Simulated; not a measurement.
System: interstitial Be in 4H silicon carbide (charge state +2). These are PBE, PAW (plane waves to 420 eV) values and carry that method's errors.

72-site cell at the relaxed PBE lattice, the Γ point alone, smearing 0.01 eV, spin-restricted, no finite-size correction. Static, classical nuclei. The charge state is imposed; whether it is stable for some Fermi level was not computed. Sites that were not tried may lie lower.

Barriers: single points on a 2×2×2 k-point mesh shifted by half a step along c at the bands' geometries (they differ from the bands' own by up to 0.14 eV, and are uncertain by about as much).

The step: Be moves alone to another site; the atom moves 3.10 Å along (1.00, 0.00, 0.00) of the unit cell; the moving atom starts with neighbours 3 C at 1.83, C at 1.84; 3 Si at 2.29, 3 Si at 2.30 Å and ends with 3 C at 1.83, C at 1.84; 3 Si at 2.29, 3 Si at 2.30 Å.

### Question
Give the migration barrier of this step at the level PBE, PAW.

### Answer
2.42 eV, the same both ways. At the saddle the moving atom has neighbours C at 2.00, C at 2.03, C at 2.10, C at 2.17, C at 2.25, C at 2.28; Si at 2.02, Si at 2.05, Si at 2.07, Si at 2.15 Å. The saddle point's order was not checked.
